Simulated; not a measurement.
Terminations of the (111) surface of silicon, measured from the surface 'H on every dangling bond'. Atoms come from or go to: C: graphite, Ge: germanium, H: ½ H2(g), I: ½ I2(g), Si: silicon. ΔE is the energy of forming the row's surface from that one (negative: more stable at these reservoirs); the vacuum level's shift is aligned on the shared bottom. No zero-point or thermal terms. These are constructed structures in small cells; real faces may alloy, dewet or reconstruct in larger ones, and not all known structures of the face are among them. Slabs of about 12 Å, Fermi-Dirac smearing of 0.025 eV. Bottom of the slabs: built like the top, H on every dangling bond, free. Relaxed from the named starts with such symmetry as they have, on meshes of like density; energies extrapolated to zero smearing; spin only where a row says so; no spin-orbit coupling, no U. Brackets mark spin-polarised runs, whose order is one that fits the cell. A dash marks a value that is undefined for that row (no clear gap, or no work function of a gapped slab) or was not read reliably on its mesh.

Computed with PBE (plane waves to 420 eV, PAW).

```
surface                                                                                atoms added per 1x1  ΔE per 1x1 (eV)  slab gap (eV)  shift of the vacuum level (eV)  work function (eV)
-------------------------------------------------------------------------------------  -------------------  ---------------  -------------  ------------------------------  ------------------
Ge on all surface atoms, no caps [spin, 0.9 μB a cell]                                  +1 Ge, -1 H, -1 Si             1.03              –                            0.18                   –
I on every dangling bond                                                                        -1 H, +1 I              [?]           0.44                            0.29                   –
Ge on one of 1 atoms of the third shell, no caps [spin, 1.0 μB a cell]                  +1 Ge, -1 H, -1 Si             1.19            [?]                            0.22                   –
C on one of 1 atoms under the surface, H on every dangling bond (1 C–Si bonds formed)          +1 C, -1 Si             2.28              –                           -0.06                4.60
```

What belongs in the gaps?


- I on every dangling bond, ΔE per 1x1 (eV): -0.45
- Ge on one of 1 atoms of the third shell, no caps [spin, 1.0 μB a cell], slab gap (eV): 0.22
